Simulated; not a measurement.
An ideal cubic perovskite cell is held by its symmetry; such compounds can tilt or shift off centre at room temperature. The starting structures come from a database of crystals and need not be the phases stable at ambient conditions.

By PBEsol, the system below comes out a metal.

Number of open channels of spin up (imposed ferromagnetic order) at the Fermi level over the two-dimensional zone of BaRuO3 (Pm-3m, cubic perovskite, not sure to be the ambient phase, 5 atoms a cell, 13.4 Å³ an atom, -10 GPa at this level), current along the normal of (001), in fractions of the in-plane reciprocal vectors; no spin-orbit coupling.

These are PBEsol (plane waves, PAW) values and carry that method's errors.

```
|999999333333333333399999|
|999996330333333303369999|
|999966300333333300366999|
|999663000333333300036699|
|996630000333333300003669|
|333300000333333300000333|
|333000000333333300000033|
|330000000333333300000003|
|333333333333033333333333|
|333333333333333333333333|
|333333333333333333333333|
|333333333033333033333333|
|333333333333333333333333|
|333333333333333333333333|
|333333333333033333333333|
|330000000333333300000003|
|333000000333333300000033|
|333300000333333300000333|
|996630000333333300003669|
|999663000333333300036699|
|999966300333333300366999|
|999996330333333303369999|
|999999333333333333399999|
|999999333333333333399999|
```
Scale: ten equal steps from 0 (start of '0') to 3 (end of '9'), in the order '0123456789'; x runs from -0.500 to 0.458, y from -0.500 (bottom) to 0.458 (top).

**Question.** The cell's area is 16.51 Å². Estimate the mean number of channels and the conductance per area of one spin.

**Answer.** Mean 1.13 channels, 20 % of the zone closed; G/A = 3.874 × 10⁻⁵ S × 1.13 / 16.51 Å² = 0.27 × 10¹⁵ S/m².
